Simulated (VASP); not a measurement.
## GaN: stress against strain

GaN (zinc blende, F-43m, 11.776 Å³/atom and stress up to 0.24 GPa in the relaxed cell, cube axes along x, y and z) under an equal strain ε along x and y, with z held. PBE in VASP (plane waves, PAW), 600 eV, 12×12×12 Γ-centred mesh, Gaussian smearing 0.05 eV; ions are relaxed, or left where forces stay under 0.02 eV/Å, within the symmetry of each cell. Stress is positive for a compressed cell.

Here s stands for strain and y for stress xx.

| strain (%) | stress xx (GPa) |
|---|---|
| -3.00 | ? |
| -1.50 | 5.86 |
| -1.00 | 3.74 |
| -0.50 | 1.70 |
| 0.00 | -0.24 |
| 0.50 | -2.10 |
| 1.00 | -3.88 |
| 1.50 | -5.58 |

Q: Using a straight line, estimate the missing y at s = -3.00 from the other rows, showing the fit.

A: Means: s 0, y -0.071. About the means, the sum of products is -26.680 and the sum of squares of s is 7.0000; the slope is their ratio. Least squares gives y = -0.071 - 3.8114·s. Residuals (row less fit): 0.214, 0.000, -0.135, -0.169, -0.123, 0.002, 0.208; standard error 0.174 (degrees of freedom: 5). The slope gives the elastic constants C11 + C12 = 381 ± 7 GPa (± standard error of the fit, which holds the terms cut off). At the withheld row, y = -0.071 - 3.8114 × (-3.0) = 11.363 GPa. The calculation gives 12.81 GPa, 1.447 GPa above the prediction (7.9 % of the range of y in the table). The row lies outside the fitted rows, so this is an extrapolation. From the scatter of the fitted rows alone, a prediction at this place has a standard error of 0.271 GPa, so the miss is 5.3 times that.

A polynomial of degree 2 through the 12 other runs of the series gives 12.74 there, so most of the miss is curvature that the fit leaves out. GaN is here a metastable form; wurtzite is the usual one. Rows are the converged runs of the series near zero and its far end, less any whose ions stayed unrelaxed beside relaxed ones; series whose fitted rows scatter by over a few per cent of the range, as at a crossing or softening among them, aren't shown in this form. Most that stay on the fit to the last digits aren't either.
